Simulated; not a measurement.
# (Al,Ga)(P,As): Al₃Ga₅As₂P₆

A 32-atom cell of (Al,Ga)(P,As) started in the zinc blende structure, site fractions Al 0.375, Ga 0.625, P 0.750, As 0.250, short-range order -0.07 among the nearest mixed sites (0 is random, a negative value favours unlike neighbours), space group P1 at the end.

The mixing enthalpy is taken against the end members in the zinc blende type, relaxed in the same cell and mesh.

These are PBE (plane waves to 420 eV, PAW) values and carry that method's errors. Spin–orbit coupling is left out; PBE gaps are too small against experiment. Its k-point mesh 3×3×3, Fermi–Dirac width 0.01 eV.

| Quantity | Value |
|---|---|
| volume per atom | 21.51 Å³ |
| Ga–P bonds (within 1.22 times the sum of covalent radii) | 2.394 Å on average, from 2.384 to 2.415 (32) |
| Al–P bonds (within 1.22 times the sum of covalent radii) | 2.387 Å on average, from 2.374 to 2.410 (16) |
| As–Ga bonds (within 1.22 times the sum of covalent radii) | 2.466 Å on average, from 2.457 to 2.473 (8) |
| Al–As bonds (within 1.22 times the sum of covalent radii) | 2.457 Å on average, from 2.447 to 2.463 (8) |
| mixing enthalpy per site of the first mixed sublattice | 18 meV |
| departure of the mean lattice parameter from Vegard's line | under 0.15 %, inside the noise of the relaxations |
| PBE gap over the mesh and listed points off it | 1.44 eV |

```xyz
32
Lattice="-5.5621 5.5633 5.5632 5.5615 -5.5628 5.5621 5.5619 5.5626 -5.5627" Properties=species:S:1:pos:R:3 pbc="T T T"
Ga     5.5698     2.7749    -2.7889
Ga     5.5619     0.0100    -0.0760
Al     5.6482    -2.7876     2.7797
Ga     2.8255     5.5306    -2.7544
Al     0.0005    -0.0746     0.0102
Al     2.8243     2.8069    -0.0311
Ga     2.7828     0.0096     2.8547
Ga     5.5134     2.8125     2.8110
Al     2.7873    -2.7042     5.5679
Al     0.0003     5.5664     0.0025
Al    -0.0478     2.8116     2.8117
Ga     2.7383     5.5299     2.7315
Ga    -0.0013     0.0124     5.5751
Ga     2.7754     2.7782     5.5699
Ga    -2.7852     5.5697     2.7789
Ga    -2.8241     2.7313     5.5320
P      1.3693    -1.3815     4.1850
As     6.9557     1.4050     1.3962
P      1.4110     4.1816    -1.3757
P     -1.3883     1.3831     4.1816
As     1.3849     1.4066     1.3944
P      4.1696     4.1791     1.3772
P      4.1740     1.4014     4.2063
P     -4.1738     4.1616     4.1650
P     -1.3863     4.2031     1.3998
P      1.3650     6.9414     1.3781
P      1.3870     4.1574     4.1590
As     4.1726    -4.1808     4.1647
P      1.4069     1.3830     6.9457
P      4.1735     4.1419    -4.1648
P      4.1704     1.4030    -1.4196
As     4.1753    -1.4062     1.3834
```
